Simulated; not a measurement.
Take GaN in the zinc blende structure (space group F-43m, No. 216; a = 4.549 Å) as the base. Axes: x, y, z lie along the cube axes.

Modification: biaxial strain +0.59 %, plane normal [001], relaxed out of plane (Cartesian); in-plane vectors clamped, the third vector and the atoms free.

Levels (PAW): PBE (420 eV, no SOC); r2SCAN (500 eV, scalar-relativistic without spin-orbit coupling).

The geometry is relaxed with PBE.

| Property | Result |
|---|---|
| PBE lowest conduction level above the VBM at special points | Γ 1.47 eV; M 3.26 eV; X 3.33 eV; N 4.37 eV |
| PBE electron mass | 0.14 mₑ (at Γ) |
| PBE hole mass | 0.14 mₑ out of plane, 0.89 mₑ in plane (at Γ) |

How does going to r2SCAN change the lowest conduction level above the VBM at special points, electron mass and hole mass?

The lowest conduction level above the VBM at special points becomes Γ 1.87 eV; M 3.67 eV; X 3.75 eV; N 4.90 eV (PBE: Γ 1.47 eV; M 3.26 eV; X 3.33 eV; N 4.37 eV); the electron mass changes from 0.14 mₑ (at Γ) to 0.15 mₑ (at Γ); the hole mass becomes 0.16 mₑ out of plane, 0.87 mₑ in plane (at Γ) (PBE: 0.14 mₑ out of plane, 0.89 mₑ in plane (at Γ)).

Single points use the geometry relaxed with PBE. The levels and masses belong to the bands next to the band gap. Effective masses come from finite differences of ±0.01 Å⁻¹. Whether these cells are dynamically stable was not tested. This is not the structure that GaN has at room temperature and ambient pressure. k-point labels follow each cell's own Brillouin zone.
